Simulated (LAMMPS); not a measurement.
An MD run on a melt of Ni (fcc), 108 atoms, cooled from 2590 K to 300 K at 1e+13 K/s, at zero pressure.

Computed with MD with a machine-learned potential, pair style snap, file Ni_Zuo_JPCA2020.quadratic.snap, run in LAMMPS.

Question: Give probability per degree against angle (°) as the simulation yields it.

Answer: State found: crystallised, but not into perfect fcc. The peak at 145.5°, absent in perfect fcc, marks hcp-like stacking, and defects lower the mean coordination to 11.67.
```
angle (°)  probability per degree, Ni-Ni-Ni
---------  --------------------------------
49.50                                0.0000
52.50                                0.0004
55.50                                0.0114
58.50                                0.0499
61.50                                0.0470
64.50                                0.0115
67.50                                0.0009
70.50                                0.0000
73.50                                0.0000
76.50                                0.0000
79.50                                0.0001
82.50                                0.0011
85.50                                0.0079
88.50                                0.0220
91.50                                0.0209
94.50                                0.0075
97.50                                0.0011
100.5                                0.0001
103.5                                0.0004
106.5                                0.0019
109.5                                0.0043
112.5                                0.0059
115.5                                0.0166
118.5                                0.0348
121.5                                0.0320
124.5                                0.0127
127.5                                0.0022
130.5                                0.0002
133.5                                0.0000
136.5                                0.0001
139.5                                0.0008
142.5                                0.0034
145.5                                0.0069
148.5                                0.0061
151.5                                0.0024
154.5                                0.0005
157.5                                0.0001
160.5                                0.0000
163.5                                0.0000
166.5                                0.0001
169.5                                0.0007
172.5                                0.0037
175.5                                0.0093
178.5                                0.0065
```

Caution: the cell keeps the atom count and shape of the starting crystal, which eases freezing.
